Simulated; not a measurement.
Step 2 of the relaxation of Sn on the Zn site in kesterite Cu2ZnSnS4, charge 0: positions (Å) and forces (eV/Å). These are PBE, PAW (plane waves to 420 eV) values and carry that method's errors. 2×2×2 shifted k-points, no spin polarisation. The relaxation began from host sites, with small random moves.

```
64
Lattice="10.9380 0.0000 0.0000 0.0000 10.9380 0.0000 0.0000 0.0000 10.9304" Properties=species:S:1:pos:R:3:forces:R:3 pbc="T T T"
Cu    -0.0344    -0.0270    -0.0214    0.0904    0.0680    0.1063
Cu    -0.0049     2.7355     2.7335    0.0150    0.0033    0.0055
Cu     2.7662    -0.0727     8.1892   -0.0268    0.1516   -0.0439
Cu     2.7608     2.6825     5.4749    0.0087    0.0628   -0.0929
Sn    -0.0177     2.7476     8.2128   -0.0259   -0.2858   -0.0021
Zn     2.7441    -0.0092     2.7300   -0.0083   -0.0243   -0.0002
Sn     0.0232    -0.0741     5.3738   -0.0076    0.1200    0.1800
Sn     2.8260     2.7676     0.0869   -0.1993   -0.0734   -0.2060
S      1.2789     4.1592     1.4374   -0.0033    0.0220   -0.0216
S      1.4292     1.1917     9.5960    0.2995   -0.2227    0.4332
S      1.4308     1.4604     4.0230   -0.0065   -0.0068    0.0581
S      1.5437     4.0903     6.8095    0.2316    0.6353   -0.5492
S      4.0252     1.3994     6.8838    0.0007   -0.0513    0.0505
S      4.0556     4.0234     4.0475   -0.0696   -0.0873    0.0499
S      4.1655     4.2120     9.5174   -0.0401    0.0291   -0.0465
S      4.2282     1.2921     1.4532    0.1771   -0.0280    0.1173
Cu    -0.0132     5.4932     0.0677    0.1039   -0.0268   -0.1861
Cu     0.0006     8.2153     2.7037   -0.0015   -0.0179   -0.0219
Cu     2.7587     5.5203     8.1646   -0.0787   -0.1352    0.1389
Cu     2.7472     8.2193     5.4516   -0.0265   -0.0455    0.0190
Zn    -0.0021     8.2093     8.1988   -0.0207   -0.0200   -0.0047
Zn     2.7582     5.4831     2.7253   -0.0685    0.0095    0.0446
Sn    -0.0296     5.5599     5.3776    0.1958   -0.1482    0.2374
Sn     2.7437     8.1985     0.0066   -0.0514    0.0381   -0.0962
S      1.2931     9.6170     1.4128   -0.1072    0.0584   -0.0450
S      1.3175     6.7537     9.5129   -0.0164   -0.0883    0.0618
S      1.4468     6.9809     3.9964    0.0450    0.0748   -0.0548
S      1.4667     9.5059     6.8780   -0.0581    0.0090   -0.0422
S      4.0175     6.9009     6.8706    0.0381    0.0234   -0.0895
S      4.0622     9.4758     4.0412   -0.0685    0.0086   -0.0141
S      4.1650     9.6480     9.5224    0.0540   -0.0595    0.0467
S      4.1993     6.7974     1.4125    0.0472   -0.0515    0.0320
Cu     5.4656    -0.0062     0.0147    0.0040   -0.0177   -0.0442
Cu     5.4617     2.7386     2.7537   -0.0007   -0.0168    0.0321
Cu     8.1312    -0.0326     8.1825    0.1592    0.0648    0.0952
Cu     8.1534     2.7786     5.4039    0.0715   -0.0637    0.1732
Zn     5.4640     2.7408     8.2050    0.0006   -0.0190   -0.0148
Zn     8.1946    -0.0158     2.7324   -0.0078    0.0455    0.0073
Sn     5.4717    -0.0115     5.4486    0.0183    0.0248    0.0932
Sn     8.1064     2.6998     0.1031    0.2610    0.0378   -0.2875
S      6.7008     4.1764     1.4546   -0.1972    0.0884    0.1412
S      6.7643     1.2616     9.5145    0.0108    0.0277    0.0026
S      6.8801     1.4509     4.0436   -0.0074   -0.0022   -0.0985
S      6.9179     4.0567     6.8824    0.0009    0.0315   -0.0266
S      9.3879     1.3174     6.7790   -0.2509   -0.2378   -0.3915
S      9.5090     4.0097     4.0347   -0.0078    0.0042   -0.0752
S      9.5180     4.2932     9.5940   -0.3042    0.1792    0.7617
S      9.6661     1.3047     1.4421    0.0085   -0.0293   -0.0950
Cu     5.4721     5.4860     0.0104    0.0010   -0.0147   -0.0451
Cu     5.4646     8.2080     2.7316    0.0255   -0.0181   -0.0095
Cu     8.2120     5.4595     8.2074   -0.1469    0.1364   -0.1581
Cu     8.1891     8.2042     5.4572    0.0260   -0.0019    0.0155
Zn     5.4628     8.1928     8.1981    0.0289    0.0270    0.0180
Zn     8.1871     5.4699     2.7361    0.0225    0.0188    0.0065
Sn     5.4716     5.4818     5.4508   -0.0392   -0.0519    0.1133
Sn     8.1879     8.2052     0.0076    0.0454   -0.0329   -0.0799
S      6.7433     9.6138     1.4178   -0.0557    0.0558    0.0204
S      6.7775     6.7534     9.5210    0.0149   -0.0035   -0.0327
S      6.8780     6.9313     4.0451    0.0554    0.0412   -0.0365
S      6.9113     9.5028     6.8725   -0.0730   -0.0675   -0.0510
S      9.4570     6.9064     6.8890    0.0361   -0.0140   -0.0214
S      9.4964     9.4445     4.0088   -0.0526   -0.1941   -0.0798
S      9.6064     9.6579     9.5138   -0.0799    0.0151   -0.0749
S      9.6408     6.7930     1.4245    0.0103    0.0457    0.0776
```

The cell's energy here lies 0.50 eV above the relaxed end, reached after 7 steps.
